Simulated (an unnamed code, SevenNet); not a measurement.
For quartz-high SiO₂ (high-temperature phase), the machine-learned potential SevenNet-l3i5 (trained on PBE and PBE+U data) gives:

| Property | Value |
|---|---|
| lattice parameter a | 5.107 Å |
| lattice parameter c | 5.587 Å |

### Question
What does PBE0 (plane waves, PAW; the unnamed code) give for the same quantities?

### Answer

- lattice constant a: 5.063 Å (drops by 0.9 %)
- lattice parameter c: 5.541 Å (decreases by 0.8 %)

Changes are worked out from the printed values.

Unless a cell is named, each level is at its own relaxed cell (SevenNet-l3i5 14.02, PBE0 13.67 Å³/atom).

Caveats: symmetry holds this phase in the static calculation, where it need not be a minimum (PBE0). The unnamed code's density-functional and Hartree–Fock values are scalar-relativistic unless marked +SOC, with PAW data made under PBE.
